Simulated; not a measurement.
The reference is PbSe in the rock salt structure (space group Fm-3m, No. 225; a = 6.218 Å). Axes: x, y, z lie along the cube axes.

Calculations: PBE, no SOC.

The change: the cell is stretched by 2.00 % along z with no lateral relaxation; the atoms relax in the strained cell.

Problem. Predict the stress tensor and what it implies for the stiffness.

Solution. Stress of the strained cell less that of the base (GPa, compression positive):
```
  -0.24    0.00    0.00
   0.00   -0.24    0.00
   0.00    0.00   -2.02
```

Then −Δσ_ii/ε with ε = 0.0200 gives secant stiffness values (nonlinear terms included at this strain): C33 ≈ 101 GPa.

Whether these cells are dynamically stable was not tested.
